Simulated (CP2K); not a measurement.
Band structure of CaCl2 (P1, 6 atoms in the cell).

```yaml
crystal:
  lattice:
    - [6.31136, 0.00000, 0.00000]
    - [0.00000, 6.46567, 0.00000]
    - [0.00000, 0.00000, 4.17879]
  atoms:
    - { symbol: Ca, position: [0.49654, 0.50450, 0.51367] }
    - { symbol: Ca, position: [0.99792, 0.00955, 0.99174] }
    - { symbol: Cl, position: [0.78012, 0.16352, 0.51803] }
    - { symbol: Cl, position: [0.21941, 0.82151, 0.49395] }
    - { symbol: Cl, position: [0.28299, 0.32200, 0.00196] }
    - { symbol: Cl, position: [0.72301, 0.67893, 0.98066] }
```

Method of the run: PBEsol, GPW, DZVP-MOLOPT-SR-GTH basis, GTH-PBE potentials (GTH_POTENTIALS) in CP2K.

Settings: CUTOFF = 500 Ry; REL_CUTOFF = 50 Ry; KPOINTS/SCHEME = MONKHORST-PACK 3 3 5; XC_FUNCTIONAL = PBE:PBESOL; Ca/BASIS_SET = DZVP-MOLOPT-SR-GTH-q10; Ca/POTENTIAL = GTH-PBE-q10; Cl/BASIS_SET = DZVP-MOLOPT-SR-GTH-q7; Cl/POTENTIAL = GTH-PBE-q7; METHOD = GPW; EPS_DEFAULT = 1e-10; EXTRAPOLATION = USE_GUESS; NGRIDS = 5; SCF_GUESS = ATOMIC; EPS_SCF = 1e-07.

The starting cell comes from a database of computed structures (which also holds hypothetical and non-ambient phases and stackings), without a prior relaxation at this level. Its atoms were displaced at random from the sites of space group no. 58. Values carry the incompleteness of an atom-centred basis. The potentials were made for another functional than the one used.

Problem. Predict the gap along the standard path and the places of the band edges.

Solution. The gap along the path is 5.25 eV, direct at Γ to within 0.01 eV.

Levels in eV from the top of the valence band on the SCF mesh, bands 21 to 25:
```
point     21     22     23     24    25
-----  -----  -----  -----  -----  ----
Γ      -0.51  -0.25  -0.21   0.00  5.25
X      -0.93  -0.79  -0.60  -0.56  6.09
S      -0.81  -0.78  -0.40  -0.34  5.73
Y      -0.84  -0.80  -0.22  -0.19  5.67
Z      -0.96  -0.77  -0.42  -0.24  5.62
U      -0.62  -0.57  -0.54  -0.49  5.49
R      -0.50  -0.46  -0.34  -0.32  6.09
T      -0.71  -0.67  -0.61  -0.57  5.51
```

Higher empty bands are left out: an atom-centred basis made for the valence describes them poorly.
